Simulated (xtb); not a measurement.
xtb 6.7.1, GFN2-xTB: In(F)3(OMe2) (COC.[F][In]([F])[F]), 13 atoms. The geometry is a generated start, not checked to be a minimum at this level.

method: GFN2-xTB
--acc: 1 (default)
--etemp (K): 300 (default)
detailed input (--input): none: ANC optimiser, Lindh (1995) Hessian, microcycle=20, maxdispl=1.0, hlow=0.01 (default)
basis functions: 40
valence electrons: 44

```xyz
13

In    -1.0206    -0.7102     1.5709
F     -0.9363     1.1248     2.2777
F      0.4420    -1.9475     2.0160
F     -2.7366    -1.4282     0.9802
C      1.0936    -0.6778    -0.7755
O     -0.1730    -0.1034    -0.4968
C     -0.2060     1.2973    -0.7162
H      1.8784    -0.2370    -0.1530
H      1.0149    -1.7423    -0.5532
H      1.3331    -0.5349    -1.8343
H      0.0123     1.5061    -1.7690
H      0.5120     1.8197    -0.0757
H     -1.2139     1.6334    -0.4711
```

The structure is relaxed from this start with --opt LEVEL for the levels crude, sloppy, loose, lax, normal, tight, vtight, extreme, once each. Up to the end of the extreme run atoms move by at most 0.91 Å along an axis.

### Question
Choose the cheapest level whose final energy lies within 5 meV of that of extreme.

### Answer
tight: 96 cycles against 130, ending 0.27 meV above.

```csv
level,cycles,energy above the extreme run (meV),gradient norm (eV/Å)
crude,1,37,0.049
sloppy,1,37,0.049
loose,1,37,0.049
lax,1,37,0.049
normal,1,37,0.049
tight,96,0.27,0.0043
vtight,122,0.014,0.0014
extreme,130,—,0.00096
```
